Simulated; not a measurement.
Base system: PbTe in the rock salt structure (space group Fm-3m, No. 225; a = 6.5343 Å). Axes: x, y, z lie along the cube axes.

Computed with DFT with r2SCAN, PAW potentials and a 500 eV plane-wave cutoff, no spin-orbit coupling.

Strains are applied to the cell and any free atomic positions relax; under biaxial strain the out-of-plane vector relaxes too.

One change was made to it. Results:

| quantity | base | after |
|---|---|---|
| pressure (mean of the normal stresses, compression positive) | 0.00 GPa | -0.81 GPa |
| electron mass | 0.34 mₑ along k, 0.12 mₑ across (at L) | 0.38 mₑ along k, 0.12 mₑ across (at L) |
| energy relative to the base (free energy F) | 0 meV/atom | +5.6 meV/atom |

Q: What was done to the base?
(A) biaxial strain +0.83 %, plane normal [111], relaxed out of plane
(B) biaxial strain +2.08 %, plane normal [111], relaxed out of plane
(C) biaxial strain +1.25 %, plane normal [111], relaxed out of plane

A: B, biaxial strain +2.08 %, plane normal [111], relaxed out of plane. For comparison, the electron mass in the other runs: biaxial strain +0.83 %, plane normal [111], relaxed out of plane gives 0.36 mₑ along k, 0.12 mₑ across (at L); biaxial strain +1.25 %, plane normal [111], relaxed out of plane gives 0.37 mₑ along k, 0.12 mₑ across (at L).

Spin-orbit coupling, missing from the scalar runs, can matter with Pb and Te. The levels and masses belong to the bands next to the band gap. Effective masses come from finite differences of ±0.01 Å⁻¹. Along k means along the line from Γ to the band edge. Whether these cells are dynamically stable was not tested.
